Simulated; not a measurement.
Step 3 of the relaxation of Mg interstitial in monoclinic HfO2, charge +2: positions (Å) and forces (eV/Å). The numbers are results of PBE, PAW (plane waves to 420 eV), not measurements. 2×2×2 shifted k-points, no spin polarisation. The relaxation began from host sites, with small random moves. Other starts of this defect can end lower.

```
97
Lattice="10.3230 0.0000 0.0034 0.0000 10.4240 0.0000 -1.8001 0.0000 10.5525" Properties=species:S:1:pos:R:3:forces:R:3 pbc="T T T"
Hf     1.2834     0.1053     1.1138    0.0657   -0.0667    0.0400
Hf     0.7692     2.3655     3.7415    0.0353   -0.0121    0.1858
Hf     3.5664     2.8089     1.5276   -0.0190    0.0021   -0.0109
Hf     3.0406     5.0028     4.1712    0.0662    0.0891    0.0641
O     -0.4153     0.8715     4.4638    0.0203    0.0771   -0.0161
O     -0.0503     1.6638     1.8692    0.2193    0.3836   -0.4655
O      1.4639     3.8833     5.0742   -0.0615   -0.0461    0.0276
O      1.8144     3.8737     2.3295   -0.1468   -0.1592   -0.0775
O      2.3421     1.2213     2.7344   -0.0723    0.0776   -0.0614
O      2.8011     1.3738     0.1053   -0.0499   -0.0064    0.0137
O      4.1666     3.4632     3.4450    0.0330    0.0164    0.0450
O      4.6469     4.3441     0.7904    0.0637   -0.0391    0.0199
Hf     0.3677     0.1617     6.3203    0.0164   -0.0973    0.0128
Hf     0.0136     2.3448     8.7592    0.2069    0.0565   -0.0700
Hf     2.6424     2.8186     6.7460    0.0131    0.0393   -0.0096
Hf     2.1481     4.9849     9.4250    0.0192    0.0891   -0.0297
O     -1.3254     1.0651     9.8220    0.0341    0.1140    0.2782
O     -0.8723     1.6596     7.0596   -0.0340    0.0497    0.0290
O      0.5071     3.8646    10.3142   -0.4104   -0.1952    0.2619
O      1.0408     3.9062     7.7008   -0.1097   -0.0220   -0.0207
O      1.5499     1.2011     7.9539   -0.1140    0.0517    0.0202
O      1.9260     1.3443     5.3563    0.0242    0.0135    0.0340
O      3.3261     3.4890     8.6969    0.0120   -0.0232    0.0179
O      3.7898     4.3408     6.0659   -0.0092   -0.0649    0.0066
Hf     1.2581     5.5917     1.1137   -0.0376   -0.0837   -0.0453
Hf     0.7696     7.5998     3.7657    0.0224   -0.0010   -0.0358
Hf     3.5180     8.0421     1.5561    0.0096   -0.0073   -0.0217
Hf     3.0391    10.1935     4.1795   -0.0216   -0.0447    0.0173
O     -0.4283     6.1065     4.4878   -0.0277   -0.0182    0.0177
O      0.0119     6.9416     1.8724   -0.0085    0.0660    0.0127
O      1.4493     9.0786     5.1555   -0.0243    0.0340   -0.0506
O      1.9055     9.1046     2.5279   -0.0475    0.0221    0.0318
O      2.3670     6.4578     2.7607   -0.0062   -0.0011    0.0165
O      2.8341     6.5783     0.1223   -0.0313    0.0122   -0.0261
O      4.2452     8.7084     3.4484   -0.0056    0.0075   -0.0084
O      4.6741     9.5392     0.8029    0.0144   -0.0011    0.0109
Hf     0.3356     5.4363     6.3586   -0.0172    0.0191    0.0211
Hf    -0.1097     7.6062     8.9920    0.0291    0.0221   -0.0260
Hf     2.5928     8.0220     6.8234    0.0046    0.0486   -0.0114
Hf     2.1527    10.1853     9.4480   -0.0413   -0.0939   -0.0391
O     -1.3546     6.1759     9.7991   -0.0335   -0.1244   -0.0165
O     -0.8780     6.9026     7.1362    0.0136    0.0029    0.0096
O      0.5370     9.1048    10.4375    0.0119    0.0287   -0.0131
O      1.0016     9.1256     7.7901   -0.0137    0.0495    0.0222
O      1.4667     6.4480     8.0310   -0.0061    0.0001    0.0124
O      1.9266     6.5560     5.3956   -0.0263   -0.0212   -0.0075
O      3.3364     8.7041     8.7311    0.0186   -0.0240   -0.0182
O      3.7715     9.5303     6.0900    0.0178    0.0085    0.0313
Hf     6.3980     0.1987     1.1045   -0.0257   -0.0086    0.0312
Hf     5.9158     2.3767     3.8143   -0.0549   -0.0292   -0.0470
Hf     8.4296     2.8220     1.6487   -0.0377    0.0015    0.0025
Hf     8.1754     4.9952     4.2136   -0.0375    0.0639    0.0625
O      4.7359     0.8811     4.5011    0.0010    0.0385   -0.0327
O      5.2198     1.7067     1.8646    0.0484   -0.0189    0.0055
O      6.5859     3.8611     5.2041    0.0157    0.0129   -0.0110
O      6.9513     3.9669     2.5737    0.0572    0.0248   -0.0215
O      7.5015     1.2824     2.8062   -0.0096   -0.0263    0.0199
O      7.9626     1.3507     0.1649    0.0282    0.0534   -0.0361
O      9.3333     3.4810     3.4649    0.0882   -0.0147   -0.0861
O      9.7957     4.3280     0.8375    0.3253   -0.3820   -0.0024
Hf     5.4994     0.2003     6.4059    0.0447   -0.0485   -0.0365
Hf     5.0414     2.3862     9.0337    0.0032    0.0052    0.0296
Hf     7.7146     2.8287     6.8405   -0.0149    0.0021   -0.0293
Hf     7.2764     5.0049     9.4625   -0.0220    0.0596   -0.0653
O      3.8363     0.8947     9.7627    0.0623    0.0618   -0.0080
O      4.3371     1.7263     7.1157   -0.0554    0.0223   -0.0140
O      5.6722     3.8785    10.4825    0.0240   -0.0154   -0.0416
O      6.1600     3.9630     7.8366    0.0417   -0.0567    0.0299
O      6.6403     1.2806     8.0708    0.0443   -0.0047    0.0452
O      7.0709     1.3341     5.4357    0.0386    0.0130   -0.0326
O      8.5398     3.4999     8.7500    0.0025    0.0468    0.1548
O      8.9396     4.3085     6.1019   -0.0002   -0.0439   -0.0197
Hf     6.3878     5.4586     1.1003   -0.0449    0.0618    0.0026
Hf     5.9608     7.5917     3.7642   -0.0252   -0.0104   -0.0139
Hf     8.6180     8.0548     1.5518   -0.0014   -0.0419    0.0307
Hf     8.1817    10.1928     4.1990    0.0044   -0.0481    0.0485
O      4.7492     6.1023     4.4846    0.0111   -0.0116    0.0063
O      5.2004     6.9309     1.8527    0.0332   -0.0238    0.0091
O      6.6040     9.0767     5.1797   -0.0269    0.0239    0.0114
O      7.0499     9.1636     2.5329    0.0076    0.0383   -0.0270
O      7.5378     6.4784     2.7696    0.0335   -0.0062   -0.0247
O      7.9768     6.5594     0.1291    0.0148    0.0053    0.0420
O      9.3918     8.7271     3.4388    0.0238   -0.0537   -0.0493
O      9.8700     9.5134     0.7869   -0.0129    0.0320    0.0034
Hf     5.5069     5.4430     6.3975    0.0244    0.0780   -0.0295
Hf     5.0642     7.6055     9.0243   -0.0234   -0.0022    0.0255
Hf     7.7427     8.0441     6.8340    0.0257    0.0577   -0.0179
Hf     7.3132    10.2364     9.4724   -0.0040   -0.0808   -0.0072
O      3.8429     6.1108     9.7536    0.0045   -0.0298    0.0189
O      4.3111     6.9295     7.1288    0.0048   -0.0063    0.0253
O      5.7151     9.1054    10.4452    0.0462    0.0020   -0.0033
O      6.1674     9.1637     7.8256    0.0060    0.0005   -0.0137
O      6.6500     6.4864     8.0572    0.0018    0.0290   -0.0048
O      7.0804     6.5507     5.4169    0.0399   -0.0318    0.0077
O      8.5510     8.8028     8.6918   -0.1106   -0.0033    0.0239
O      8.9676     9.4891     6.0504   -0.0120    0.0294    0.0082
Mg     0.7171     2.8758     0.5543   -0.1839    0.0079   -0.1495
```

The cell's energy here lies 0.27 eV above the relaxed end, reached after 8 steps.
